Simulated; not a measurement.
Functionals compared on the (111) surface of cubic ZrO2 (a high-symmetry phase, unstable at 0 K and held by its symmetry) in its 1x1 cell (cut with top plane Zr, bottom plane Zr), relaxed from an ideal cut (the real face may reconstruct), outermost plane spacing 0.74 Å in the ideal cut (one of several cuts of this face), with 1 Zr a cell over the bulk's ratio, in the program (plane waves, PAW). The structure was relaxed with PBE; the other rows are single points on it, each with its references at the same level. Cutoff 420 eV (500 eV for r2SCAN).

Set-up: 13 atoms, O8Zr5, 11.8 Å thick at the start; mesh 8x8x1; 0.025 eV smearing; dipole correction on; all atoms relaxed; symmetry of the start imposed; no spin (no spin-polarised run to compare, though such a face may carry moments), no spin-orbit, no U. The slab shows no gap over 0.04 eV on its mesh. The ionisation potential is counted from the bulk's valence band top, lined up with the slab, to the vacuum level, so it is not the work function of this gapless slab, which is counted from the Fermi level. These notes are the PBE run's.

```json
[
 {"functional": "PBE", "ionisation potential (eV)": "8.09", "rough cost of the single point": "–"},
 {"functional": "LDA", "ionisation potential (eV)": "8.15", "rough cost of the single point": "very roughly 22 core-seconds"},
 {"functional": "PBEsol", "ionisation potential (eV)": "8.08", "rough cost of the single point": "very roughly 24 core-seconds"},
 {"functional": "RPBE", "ionisation potential (eV)": "8.04", "rough cost of the single point": "roughly 26 core-seconds"},
 {"functional": "r2SCAN", "ionisation potential (eV)": "8.72", "rough cost of the single point": "roughly 40 core-seconds"}
]
```

The program is a first-principles code.
